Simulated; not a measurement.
BaClF (P4/nmm, No. 129, 6 atoms in the cell; start mp-23432), treated with PBEsol (PAW).

Settings: plane-wave cutoff 500 eV, 10×10×6 k mesh (along the axes of the cell as run), Fermi–Dirac smearing 0.05 eV, scalar-relativistic PAW data made under PBE.

Cell (relaxed at this level):

```xyz
6
Lattice="4.3449 0.0000 0.0000 0.0000 4.3449 0.0000 0.0000 0.0000 7.1627" Properties=species:S:1:pos:R:3 pbc="T T T"
Ba     0.0000     2.1724     5.6917
Ba     2.1724     0.0000     1.4710
Cl     2.1724     0.0000     4.6400
Cl     0.0000     2.1724     2.5227
F      0.0000     0.0000     0.0000
F      2.1724     2.1724     0.0000
```

**Question.** Predict the band gap.

**Answer.** 
- band gap: 5.22 eV (on the SCF k mesh)

Note: the relaxation could not lower the start's symmetry, so the cell can be a saddle point above a distorted one.

Spin–orbit coupling is not included.

Static lattice: no zero-point or thermal effects.

The result took very roughly 3 core-minutes.

A start named mp-… is a Materials Project structure, which need not be a measured phase.
